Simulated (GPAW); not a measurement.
**Sensitivity of a calculation on Rh₃Pb₂S₂ (R-3m, 7 atoms in the cell) to its settings**

```yaml
crystal:
  lattice:
    - [2.88070, 1.66318, 4.64736]
    - [-2.88070, 1.66318, 4.64736]
    - [0.00000, -3.32635, 4.64736]
  atoms:
    - { symbol: Rh, position: [0.50000, 0.00000, 0.00000] }
    - { symbol: Rh, position: [0.00000, 0.50000, 0.00000] }
    - { symbol: Rh, position: [0.00000, 0.00000, 0.50000] }
    - { symbol: Pb, position: [0.50000, 0.50000, 0.50000] }
    - { symbol: Pb, position: [0.00000, 0.00000, 0.00000] }
    - { symbol: S, position: [0.71771, 0.71771, 0.71771] }
    - { symbol: S, position: [0.28229, 0.28229, 0.28229] }
```

Base run A: LDA (Perdew-Wang 92), GPAW PAW datasets LDA (gpaw-data 1.0.1) (GPAW), self-consistent single point.

Its settings: mode = pw; ecut = 600 eV; xc = LDA; kpts = 4 4 4; mesh shift (steps) = 0 0 0; occupations.name = methfessel-paxton; occupations.width = 0.136 eV; occupations.order = 1; nbands = -15; convergence.density = 1e-05 e/electron; symmetry.symmorphic = false; symmetry.tolerance = 0.0005; maxiter = 120.

The starting cell comes from a database of computed structures (which also holds hypothetical and non-ambient phases and stackings), without a prior relaxation at this level. Spin polarisation is off; with an odd number of electrons in the cell that forces a metal, and a magnetic state may lie lower. In the base run, with a pressure of about -6 GPa the cell is away from its equilibrium volume at this level.

ΔF is the free energy per atom less that of run A. 

Runs C and D both use a 2×2×2 mesh, too coarse for a metal with so small a cell; the k-points column counts only the points left after symmetry.

Runs:
- B: convergence.density: 1e-05 e/electron → 5e-08 e/electron; convergence.energy: default → 1e-12 eV/electron; convergence.eigenstates: default → 1e-16
- C: kpts: 4 4 4 → 2 2 2; occupations.width: 0.136 eV → 0.3 eV
- D: kpts: 4 4 4 → 2 2 2; kpts_shift: 0 0 0 → 0.5 0.5 0.5
- E: mixer.beta: default → 0.05; mixer.nmaxold: default → 8
- F: convergence.density: 1e-05 e/electron → default; convergence.forces: default → 1e-05 eV/Å
- G: convergence.density: 1e-05 e/electron → 0.001 e/electron; convergence.energy: default → 0.005 eV/electron; convergence.eigenstates: default → 4e-06

```csv
run,ΔF (meV/atom),pressure (GPa),largest force (eV/Å),k-points
A,0.00,-6.02,0.300,13
B,0.00,-6.02,0.299,13
C,113.1,-4.60,0.367,4
D,-17.4,-6.72,0.197,2
E,0.00,-6.02,0.300,13
F,0.00,-6.02,0.299,13
G,-0.01,-6.02,0.053,13
```

Run D against A: The free energy drops by 17.4 meV/atom, the pressure goes from -6.02 to -6.72 GPa and the largest force goes from 0.300 to 0.197 eV/Å.

Run B against A: The free energy stays essentially unchanged (within 1 meV/atom), the pressure stays at -6.02 GPa and the largest force moves little (0.300 to 0.299 eV/Å).

Run C against A: The free energy rises by 113 meV/atom, the pressure goes from -6.02 to -4.60 GPa and the largest force goes from 0.300 to 0.367 eV/Å.
